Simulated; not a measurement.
An input (PBEsol, PAW, cutoff 420 eV, no spin-orbit coupling):

Input:
```yaml
crystal:
  lattice:
    - [4.088971933, 0.0025919951, -0.0520392859]
    - [-2.0422412329, 3.4645726607, 0.0403514035]
    - [-0.0858168284, 0.027290409, 6.5043237502]
  atoms:
    - { symbol: Ga, position: [0.3333333333, 0.6666666667, 0.000065263] }
    - { symbol: Ga, position: [0.6666666667, 0.3333333333, 0.500065263] }
    - { symbol: As, position: [0.3333333333, 0.6666666667, 0.373934737] }
    - { symbol: As, position: [0.6666666667, 0.3333333333, 0.873934737] }
basis: { ecutwfc: 420, ecutrho_ratio: 4, xc_grid: 2, fft_grid_basis: typed }
kpoints: { mp_grid: { grid: [10, 10, 5] } }
hamiltonian:
  xc: pbesol
  dispersion: none
  pseudopotentials: { kind: paw }
scf: { occupations: { method: fermi_dirac, width: 0.05 }, convergence: { dr2_threshold: 0.0000000004 } }
relax: { f_tol: 0.005, max_steps: 50 }
output: { forces: true, stress: true }
checkpoint: { write: state.ck, write_every: 1000 }
```

Which symmetry and how many k-points will the program report, and about how many plane waves at Γ?

Space group P1 (ITA 1) with 1 operations, k-points 252 of 500, and 1797 plane waves at Γ.

And the final pressure?

-1.11 GPa (compression positive).

The cells carry an imposed strain or load. Whether these cells are dynamically stable was not tested. The cell was made from GaAs in the wurtzite structure (space group P6_3mc, No. 186; a cell from a computed database, its experimental status unchecked) by this change: strain tensor (xx, yy, zz, yz, xz, xy) = (+2.54, +0.36, −1.09, +0.42, −1.31, +0.07) %. This is not the structure that GaAs has at room temperature and ambient pressure.
